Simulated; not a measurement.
Structures of equal composition on the (111) surface of fcc Pt: a pseudomorphic layer of Ag in the host's stacking; a pseudomorphic layer of Ag in the other hollow. The slabs share one bottom face, and each structure is named by its start. These are constructed structures in small cells; real faces may alloy, dewet or reconstruct in larger ones, and not all known structures of the face are among them. Slabs of six Pt layers, about 11 Å thick without the Ag layer, Fermi-Dirac smearing of 0.1 eV. Bottom of the slabs: a bare face, its two planes held. Relaxed from the named starts with such symmetry as they have, on meshes of like density; energies extrapolated to zero smearing; no spin-orbit coupling, no U. Spin-polarised runs, if any, are marked in brackets, and their order is one that fits the cell; the others ran without spin.

The numbers are results of PBE (plane waves to 420 eV, PAW), not measurements.

Put the candidates in order of energy per 1x1 cell, lowest first, for PBE.

a pseudomorphic layer of Ag in the host's stacking (0.000 eV), a pseudomorphic layer of Ag in the other hollow (0.021 eV)
